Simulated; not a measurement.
A 16-atom cell of (Al,Ga)P started in the zinc blende structure, site fractions Al 0.500, Ga 0.500, short-range order -0.17 among the nearest mixed sites of the first mixed sublattice (0 is random, a negative value favours unlike neighbours), space group Ima2 at the end, an ordered arrangement that its symmetry holds. The mixed sublattice has 8 sites.

The mixing enthalpy is taken against the end members in the zinc blende type, relaxed in the same cell and mesh.

Values marked by level come from PBE (plane waves to 420 eV, PAW); HSE06 (plane waves to 420 eV, PAW). Geometries and values that name no level are of the first. Scalar-relativistic, without spin–orbit coupling; PBE gaps are too small against experiment. Its k-point mesh 4×4×4, Fermi–Dirac width 0.01 eV. HSE06 ran on meshes of its own (3×3×3); its edges and gaps are taken over the mesh and over extra points off it, mostly where PBE has its edges.

```tsv
cell	energy at zero smearing (eV)
AlP	-10355.546
GaP	-36316.459
AlGaP2	-23335.961
```

Question: Work out the mixing enthalpy per mixed site and the interaction parameter Ω of a regular solution.

Answer: With x = 4/8 of the second end member, ΔH = [-23335.961 − 4/8 × (-10355.546) − 4/8 × (-36316.459)] / 8 = 5.2 meV against the separate end members. Ω = ΔH / x(1 − x) = 21 meV.
